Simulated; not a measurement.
Reference: LuAl3 (Pm-3m), PBEsol, DFPT electron-phonon coupling, linearised Boltzmann equation (plane waves, PAW, scalar-relativistic); geometry: relaxed with this functional, without spin-orbit coupling.

```
Al3Lu
1.0
    4.14622     0.00000     0.00000
    0.00000     4.14622     0.00000
    0.00000     0.00000     4.14622
Lu Al
1 3
Cartesian
  0.00000   0.00000   0.00000
  0.00000   2.07311   2.07311
  2.07311   0.00000   2.07311
  2.07311   2.07311   0.00000
```

The resistivity at 300 K comes out as 7.5 μΩ·cm. The mean free path at 300 K is 18.5 nm.

Q: Replace Lu by Y on the same sites and relax. What happens?

A: YAl3 (Pm-3m): volume per atom 17.8 to 18.8 Å³; resistivity at 300 K stays about the same (7.5 μΩ·cm to 8.3 μΩ·cm); mean free path at 300 K stays about the same (18.5 nm to 18.0 nm).

Q: Replace Al by Tl on the same sites and relax. What happens?

A: LuTl$_{3}$ (Pm-3m): volume per atom 17.8 to 25.0 Å³; resistivity at 300 K rises (7.5 μΩ·cm to 15.8 μΩ·cm); mean free path at 300 K falls (18.5 nm to 7.3 nm).

Q: Replace Lu by Sc on the same sites and relax. What happens?

A: ScAl$_{3}$ (Pm-3m): volume per atom 17.8 to 16.9 Å³; resistivity at 300 K falls by about 15 %, at the edge of what counts as a change (7.5 μΩ·cm to 6.4 μΩ·cm); mean free path at 300 K rises (18.5 nm to 22 nm).

Moves up to 15 % count as about the same. Metals; harmonic phonons alone scatter; means over directions. The mean free path is weighted by the current that each state carries. Halving the electron mesh moves these values by up to 10 %; q meshes are mostly untested. Some of the runs warned that the eigensolver left states short of its tolerance. Spin-orbit coupling is left out.

Formula and space group known from diffraction (Crystallography Open Database), not checked to be the room-temperature form: LuTl3 (Pm-3m). Computed structure with no diffraction record at hand here (it may be known, metastable or hypothetical): LuAl3 (Pm-3m), ScAl3 (Pm-3m), YAl3 (Pm-3m). The missing spin-orbit coupling matters most for LuAl3 (Pm-3m), LuTl3 (Pm-3m).
